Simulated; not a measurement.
Here is the system:

```
CdTe
1.0
   -0.04020     3.23376     3.32085
    3.23376    -0.04020     3.32085
    3.19355     3.19355     0.00000
Cd Te
1 1
Direct
  0.99766   0.99766   0.00234
  0.25234   0.25234   0.24766
```

Method: PBE with spin-orbit coupling, rigid bands (plane waves, PAW). Condition of this run: biaxial stress in (110) of -1 GPa (compression positive) (the target of the relaxation). How the cell was made: cell and atoms relaxed with PBEsol, then loaded as said.

Task: What conductivity effective mass do dilute holes have at 300 K?

Result: 0.32 (x), 0.32 (y), 0.58 (z) mₑ, from the diagonal elements of the conductivity tensor. For holes x and y are not principal axes: the tensor has a large xy element, and holes are much lighter along x + y than along x − y.

Task: What conductivity effective mass do dilute electrons have at 300 K?

Result: 0.060 (x), 0.060 (y), 0.063 (z) mₑ.

Task: And the band gap?

Result: 0.38 eV at this level; semilocal functionals usually fall short of the measured gap.

Rigid bands, one relaxation time for all states, no polarons. Geometry: cell and atoms relaxed with PBEsol.

This is ordinary zincblende CdTe (space group No. 216 when unloaded) under biaxial tension; the strain lowers its symmetry to Imm2.
